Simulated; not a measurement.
Lattice parameter c of SnCl (P6₃mc, No. 186; start mp-978928) at several levels of theory

No measured value is used here.

```json
[
 {"level (code)": "LDA", "value (Å)": "9.805"},
 {"level (code)": "PBE", "value (Å)": "10.202"},
 {"level (code)": "PBEsol", "value (Å)": "…"},
 {"level (code)": "PBE-D3(BJ)", "value (Å)": "10.008"},
 {"level (code)": "r²SCAN", "value (Å)": "…"},
 {"level (code)": "r²SCAN+rVV10", "value (Å)": "10.227"}
]
```

**Question.** Fill in the missing entries.

**Answer.** 
- PBEsol, value (Å): 9.904
- r²SCAN, value (Å): 10.406

LDA, PBE, PBEsol, PBE-D3(BJ), r²SCAN, r²SCAN+rVV10: the relaxation could not lower the start's symmetry, so the cell can be a saddle point above a distorted one. The PBE-D3(BJ) run warned that an interatomic distance lies near a switch of the dispersion term, which can move the cell. Cutoffs differ between the levels. The program's density-functional and Hartree–Fock values are scalar-relativistic unless marked +SOC, with PAW data made under PBE.

A start named mp-… is a Materials Project structure, which can be a computed phase never made.
